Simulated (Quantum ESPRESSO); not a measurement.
**Worked example: self-consistent single point of AlAg2 (Cmcm, 6 atoms in the cell) in Quantum ESPRESSO**

Method of the run: PBEsol, GBRV 1.5 ultrasoft (PBESOL) pseudopotentials (plane waves; Quantum ESPRESSO 7.5).

This input was run:

```fortran
&control
    calculation = 'scf'
    outdir = './out'
    pseudo_dir = './'
    tprnfor = .true.
    tstress = .true.
/
&system
    ibrav = 0
    nat = 6
    ntyp = 2
    ecutwfc = 40
    ecutrho = 320
    occupations = 'smearing'
    smearing = 'fd'
    degauss = 0.0073499
/
&electrons
    conv_thr = 1.0d-10
    mixing_beta = 0.3
/
ATOMIC_SPECIES
Al    26.9815  al_pbesol_v1.uspp.F.UPF
Ag   107.8682  ag_pbesol_v1.4.uspp.F.UPF
ATOMIC_POSITIONS angstrom
Al    4.38055100   -1.60239019    3.45858900
Al    4.38055100    1.60239019    1.15286300
Ag    5.79108842    0.92097559    3.45858900
Ag    2.97001358   -0.92097559    1.15286300
Ag    5.79108842   -0.92097559    1.15286300
Ag    2.97001358    0.92097559    3.45858900
K_POINTS automatic
6 6 5  0 0 0
CELL_PARAMETERS angstrom
   4.38055100    -2.48455700     0.00000000
   4.38055100     2.48455700     0.00000000
   0.00000000     0.00000000     4.61145200
```

Log, with long lists cut:

```
     Message from routine setup:
     using ibrav=0 with symmetry is DISCOURAGED, use correct ibrav instead
     G-vector sticks info
     --------------------
     sticks:   dense  smooth     PW     G-vecs:    dense   smooth      PW
     Sum        1981     987    301                65461    23109    3867

     bravais-lattice index     =            0
     lattice parameter (alat)  =       9.5168  a.u.
     unit-cell volume          =     677.3950 (a.u.)^3
     number of atoms/cell      =            6
     number of atomic types    =            2
     number of electrons       =        82.00
     number of Kohn-Sham states=           49
     kinetic-energy cutoff     =      40.0000  Ry
     charge density cutoff     =     320.0000  Ry
     scf convergence threshold =      1.0E-10
     mixing beta               =       0.3000
     number of iterations used =            8  plain     mixing
     Exchange-correlation= SLA  PW   PSX  PSC
                           (   1   4  10   8   0   0   0)

     crystal axes: (cart. coord. in units of alat)
               a(1) = (   0.869831  -0.493350   0.000000 )
               a(2) = (   0.869831   0.493350   0.000000 )
               a(3) = (   0.000000   0.000000   0.915680 )

     reciprocal axes: (cart. coord. in units 2 pi/alat)
               b(1) = (  0.574824 -1.013479  0.000000 )
               b(2) = (  0.574824  1.013479 -0.000000 )
               b(3) = ( -0.000000  0.000000  1.092084 )

     ./al_pbesol_v1.uspp.F.UPF
     Pseudo is Ultrasoft + core correction, Zval =  3.0
     Using radial grid of  893 points,  3 beta functions with:
     Q(r) pseudized with  8 coefficients,  rinner =    0.900   0.900   0.900
                                                       0.900   0.900

     ./ag_pbesol_v1.4.uspp.F.UPF
     Pseudo is Ultrasoft + core correction, Zval = 19.0
     Using radial grid of  887 points,  6 beta functions with:
     Q(r) pseudized with  6 coefficients,  rinner =    1.300   1.300   1.300
                                                       1.300   1.300

     atomic species   valence    mass     pseudopotential
     Al                3.00    26.98150     Al( 1.00)
     Ag               19.00   107.86820     Ag( 1.00)

      8 Sym. Ops., with inversion, found ( 4 have fractional translation)

   Cartesian axes

     site n.     atom                  positions (alat units)
         1        Al     tau(   1) = (   0.8698309  -0.3181811   0.6867601  )
         2        Al     tau(   2) = (   0.8698309   0.3181811   0.2289200  )
         3        Ag     tau(   3) = (   1.1499165   0.1828750   0.6867601  )
         4        Ag     tau(   4) = (   0.5897454  -0.1828750   0.2289200  )
         5        Ag     tau(   5) = (   1.1499165  -0.1828750   0.2289200  )
         6        Ag     tau(   6) = (   0.5897454   0.1828750   0.6867601  )

     number of k points=    39  Fermi-Dirac smearing, width (Ry)=  0.0073
                       cart. coord. in units 2pi/alat
        k(    1) = (   0.0000000   0.0000000   0.0000000), wk =   0.0111111
        k(    2) = (   0.0000000   0.0000000   0.2184169), wk =   0.0222222
        k(    3) = (   0.0000000   0.0000000   0.4368338), wk =   0.0222222
   [... 36 lines left out ...]

     Dense  grid:    65461 G-vectors     FFT dimensions: (  60,  60,  50)

     Smooth grid:    23109 G-vectors     FFT dimensions: (  40,  40,  36)

     Initial potential from superposition of free atoms

     starting charge      79.9951, renormalised to      82.0000

     Self-consistent Calculation

     iteration #  1     ecut=    40.00 Ry     beta= 0.30
     Davidson diagonalization with overlap
     ethr =  1.00E-02,  avg # of iterations =  3.3

     total energy              =   -1193.42783763 Ry
     estimated scf accuracy    <       9.08656888 Ry

     iteration #  2     ecut=    40.00 Ry     beta= 0.30
     Davidson diagonalization with overlap
     ethr =  1.00E-02,  avg # of iterations =  2.0

     total energy              =   -1195.55496304 Ry
     estimated scf accuracy    <       0.31384278 Ry

     iteration #  3     ecut=    40.00 Ry     beta= 0.30
     Davidson diagonalization with overlap
     ethr =  3.83E-04,  avg # of iterations =  2.5

     total energy              =   -1195.56988538 Ry
     estimated scf accuracy    <       0.03747049 Ry

   [... 7 blocks of this kind left out ...]

     iteration # 11     ecut=    40.00 Ry     beta= 0.30
     Davidson diagonalization with overlap
     ethr =  6.51E-12,  avg # of iterations =  2.3

     total energy              =   -1195.57632454 Ry
     estimated scf accuracy    <          2.9E-10 Ry

     iteration # 12     ecut=    40.00 Ry     beta= 0.30
     Davidson diagonalization with overlap
     ethr =  3.56E-13,  avg # of iterations =  2.0

     End of self-consistent calculation

          k = 0.0000 0.0000 0.0000 (  2873 PWs)   bands (ev):

   -77.9244 -77.9134 -77.9115 -77.9089 -41.4672 -41.4586 -41.4371 -41.4365
   -41.4180 -41.4082 -41.3961 -41.3801 -41.3730 -41.3695 -41.3532 -41.3531
     5.0630   7.6495   8.3099   8.3790   8.4949   8.5193   8.5322   9.1239
     9.2080   9.2346   9.3812   9.5464   9.5756   9.7528   9.8001   9.8450
    10.3056  10.4907  10.5221  10.7347  10.8212  12.3374  14.0387  14.0690
    15.1245  15.2061  15.3659  16.0122  16.3079  20.1556  20.1832  20.4525
    20.9200

          k = 0.0000 0.0000 0.2184 (  2901 PWs)   bands (ev):

   -77.9233 -77.9144 -77.9112 -77.9092 -41.4658 -41.4589 -41.4399 -41.4312
   -41.4181 -41.4158 -41.4011 -41.3792 -41.3751 -41.3617 -41.3560 -41.3503
     5.3578   7.5313   8.4138   8.5269   8.5275   8.5969   8.8443   9.0550
     9.0599   9.0988   9.4369   9.4636   9.5474   9.6858   9.7328   9.8751
    10.1213  10.3041  10.6257  10.6896  10.7932  10.9738  14.3120  14.4142
    15.5019  15.5519  16.1444  16.3601  17.3073  18.3532  18.4994  19.1919
    19.9039

   [... 37 blocks of this kind left out ...]

     the Fermi energy is    14.6894 ev

!    total energy              =   -1195.57632454 Ry
     estimated scf accuracy    <          6.8E-12 Ry
     smearing contrib. (-TS)   =      -0.00261035 Ry
     internal energy E=F+TS    =   -1195.57371420 Ry

     The total energy is F=E-TS. E is the sum of the following terms:
     one-electron contribution =    -670.39100659 Ry
     hartree contribution      =     368.91145983 Ry
     xc contribution           =    -123.20140601 Ry
     ewald contribution        =    -770.89276143 Ry

     convergence has been achieved in  12 iterations

     Forces acting on atoms (cartesian axes, Ry/au):

     atom    1 type  1   force =     0.00000000    0.00610058    0.00000000
     atom    2 type  1   force =     0.00000000   -0.00610058    0.00000000
     atom    3 type  2   force =     0.00060672   -0.00045791    0.00000000
     atom    4 type  2   force =    -0.00060672    0.00045791    0.00000000
     atom    5 type  2   force =     0.00060672    0.00045791    0.00000000
     atom    6 type  2   force =    -0.00060672   -0.00045791    0.00000000

     Total force =     0.008760     Total SCF correction =     0.000014

          total   stress  (Ry/bohr**3)                   (kbar)     P=      -54.49
  -0.00038361   0.00000000   0.00000000          -56.43        0.00        0.00
   0.00000000  -0.00034738   0.00000000            0.00      -51.10        0.00
   0.00000000   0.00000000  -0.00038031            0.00        0.00      -55.95

   JOB DONE.
```

The run converged in 12 iterations.

The starting cell comes from a database of computed structures (which also holds hypothetical and non-ambient phases and stackings), without a prior relaxation at this level. Its lattice was rescaled by a random factor within 2.5 % of one. With a pressure of about -5 GPa the cell is away from its equilibrium volume at this level.

Cost on one core of a shared machine: roughly 2 min.
